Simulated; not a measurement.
Results of PBE (PAW) for antifluorite Rb2S.

Run with plane-wave cutoff 520 eV, 8×8×8 k mesh, Fermi–Dirac smearing 0.01 eV, scalar-relativistic PAW data made under PBE.

Cell (measured lattice):

Space group Fm-3m (No. 225); a = 7.6498 Å, b = 7.6498 Å, c = 7.6498 Å, α = 90.00°, β = 90.00°, γ = 90.00°

```csv
atom,site,symmetry,x,y,z
Rb,8c,-43m,0.2500,0.2500,0.2500
S,4a,m-3m,0.0000,0.0000,0.0000
```
(The calculation used a cell of 3 atoms; values per cell refer to that cell.)

What does this level give for the band gap and smallest direct gap on the k points sampled?


- band gap: 2.12 eV
- smallest direct gap on the k points sampled: 2.55 eV

Note: cell and atoms aren't relaxed at this level (pressure 1.3 GPa).

Spin–orbit coupling is not included.

The result took very roughly 7 core-seconds.
